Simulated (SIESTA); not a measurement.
SIESTA run on TiHg (P4/mmm, 2 atoms in the cell): relaxation of cell and atoms.

Level of theory: GGA PBEsol, numerical atomic orbitals TZP, PseudoDojo PBEsol standard norm-conserving potentials (rewritten from UPF to PSML) (SIESTA).

The change in words: atoms on their sites; MeshCutoff: 400 Ry → 280 Ry; MD.TypeOfRun: default → FIRE; MD.Steps: default → 40; MD.MaxForceTol: default → 0.02 eV/Ang; MD.VariableCell: default → true; MD.MaxStressTol: default → 0.05 GPa. Reference geometry:
```xyz
2
Lattice="3.0246 0.0000 0.0000 0.0000 3.0246 0.0000 0.0000 0.0000 4.1135" Properties=species:S:1:pos:R:3 pbc="T T T"
Ti     1.5123     1.5123     2.1067
Hg     0.0000     0.0000     0.0000
```
Moments meant for the start (each program seeds them in its own way; μB, in the order of the atoms Ti Hg): 1.0 0.0.

Reference input (self-consistent single point, DFT, GGA PBEsol, numerical atomic orbitals TZP, PseudoDojo PBEsol standard norm-conserving potentials (rewritten from UPF to PSML)): XC.functional = GGA; XC.authors = PBEsol; potentials = PseudoDojo PBEsol standard; PAO.BasisSize = TZP; PAO.EnergyShift = 0.01 Ry; MeshCutoff = 400 Ry; kgrid.MonkhorstPack = 4 4 3; OccupationFunction = FD; ElectronicTemperature = 0.1 eV; Spin = polarized; DM.InitSpin = [1 +1.00, 2 +0.00]; MaxSCFIterations = 150. This run's input differs from it in these lines:

```diff
@@ -18,3 +18,3 @@
 %block AtomicCoordinatesAndAtomicSpecies
-     2.857829984    2.857829984    3.981134255  1
+     2.857829984    2.857829984    3.886649798  1
      0.000000000    0.000000000    0.000000000  2
@@ -26,3 +26,3 @@
 PAO.EnergyShift              0.01 Ry
-MeshCutoff                   400 Ry
+MeshCutoff                   280 Ry
 %block kgrid.MonkhorstPack
@@ -46,2 +46,7 @@
 Diag.ParallelOverK           true
+MD.TypeOfRun                 FIRE
+MD.Steps                     40
+MD.MaxForceTol               0.02 eV/Ang
+MD.VariableCell              true
+MD.MaxStressTol              0.05 GPa
 WriteForces                  true
```

The program printed (abridged):

```
        iscf     Eharris(eV)        E_KS(eV)     FreeEng(eV)     dDmax    Ef(eV) dHmax(eV)
   scf:    1    -5672.491526    -5984.720919    -5984.837045  1.456063 -0.979068 69.451711
     spin moment: {S} , |S| = {        0.0        0.0    0.66161 }     0.66161
   scf:    2    -6176.128761    -6137.499744    -6137.567004  0.826561 -0.292316 15.871408
     spin moment: {S} , |S| = {        0.0        0.0    0.57653 }     0.57653
   scf:    3    -6142.721894    -6140.242149    -6140.313182  0.146034 -0.620899 11.381831
     spin moment: {S} , |S| = {        0.0        0.0    0.62240 }     0.62240
   [... lines left out ...]
     spin moment: {S} , |S| = {        0.0        0.0    0.00032 }     0.00032
   scf:   23    -6143.526474    -6143.526474    -6143.619854  0.000118 -1.900780  0.000120
     spin moment: {S} , |S| = {        0.0        0.0    0.00113 }     0.00113
   scf:   24    -6143.526475    -6143.526475    -6143.619854  0.000018 -1.900783  0.000116
     spin moment: {S} , |S| = {        0.0        0.0    0.00116 }     0.00116
   scf:   25    -6143.526475    -6143.526475    -6143.619854  0.000005 -1.900785  0.000133
     spin moment: {S} , |S| = {        0.0        0.0    0.00117 }     0.00117
SCF Convergence by DM+H criterion
max |DM_out - DM_in|         :     0.0000052933
max |H_out - H_in|      (eV) :     0.0001329667
SCF cycle converged after 25 iterations

Using DM_out to compute the final energy and forces

siesta: E_KS(eV) =            -6143.5265

siesta: E_KS - E_eggbox =     -6143.5265

siesta: Atomic forces (eV/Ang):
     1    0.000000    0.000000    0.000000
   [... lines left out ...]
siesta: Pressure (static):       -109.51865670  kBar
siesta: Pressure (total):       -109.51865670  kBar
No target stress found, assuming hydrostatic MD.TargetPressure.
Target stress (kBar)
outcell: Cell volume (Ang**3)        :     34.1758
        iscf     Eharris(eV)        E_KS(eV)     FreeEng(eV)     dDmax    Ef(eV) dHmax(eV)
siesta: Pressure (static):         -0.43041286  kBar
siesta: Pressure (total):         -0.43041286  kBar
outcell: Cell volume (Ang**3)        :     34.1758
siesta: FreeEng =     -6143.788001
   [... lines left out ...]

             -0.017  -0.022  -0.017  -0.039  -0.034  -0.062  -0.029  -0.062

             -0.008

Species: Hg
Atom  Qatom  Qorb
               5s      6s      6s      6s      5py     5pz     5px     6py
               6pz     6px     5dxy    5dyz    5dz2    5dxz    5dx2-y2 5dxy
               5dyz    5dz2    5dxz    5dx2-y2 5dxy    5dyz    5dz2    5dxz
               5dx2-y2
   2  9.613   0.998   0.627  -0.476   0.310   0.998   0.999   0.998   0.119
              0.154   0.119   0.855   0.821   0.866   0.821   0.869   0.007

              0.011   0.020   0.011   0.010   0.097   0.109   0.076   0.109

              0.082

mulliken: Qtot =       16.000

Mulliken Atomic Populations:
Atom #   charge [q] valence [e]      Sz [e]  Species
     1    -0.774639   12.774639    0.000000  Ti
     2     0.774639   19.225361   -0.000000  Hg
 Total    -0.000000               -0.000000
```

The relaxation ended unconverged at its limit of 40 steps: the forces had vanished, but the in-plane stress was still 0.053 GPa in size, just over the tolerance of 0.05 GPa. The 4 4 3 k-mesh is coarse for a metal, so the pressures and the relaxed volume may shift on a denser one.

The starting cell comes from a database of computed structures (which also holds hypothetical and non-ambient phases and stackings), without a prior relaxation at this level. Its lattice was rescaled by up to half a per cent. Values carry the incompleteness of an atom-centred basis.

Cost on one core of a shared machine: roughly 6 min.
